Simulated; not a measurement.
A structure of zinc blende HgS, (110) cell, strained to GaAs (HgS held in this type, which need not be the stable form; held in plane at the lattice of GaAs) (the substrate's cell is 0.1 % off cubic on its mesh, so the two in-plane strains differ) off equilibrium:

```
CELL_PARAMETERS angstrom
      4.06417     0.00000     0.00000
      0.00000     5.74176     0.00000
      0.00000     0.00000     4.37658
ATOMIC_POSITIONS crystal
  Hg 0.00000 0.00000 0.00000
  S  0.50000 0.25000 0.00000
  Hg 0.50000 0.50000 0.50000
  S  0.00000 0.75000 0.50000
```

Calculation: PBE (plane waves to 420 eV, PAW). Spin–orbit coupling is left out. Its k-point mesh 8×6×7, Fermi–Dirac width 0.01 eV.

What forces act on the atoms (eV/Å, in the order given), and what is the pressure?


```tsv
atom	Fx	Fy	Fz
Hg1	0.000	-0.357	0.000
S2	0.000	0.357	0.000
Hg3	0.000	-0.357	0.000
S4	0.000	0.357	0.000
```

Pressure: 3.37 GPa.
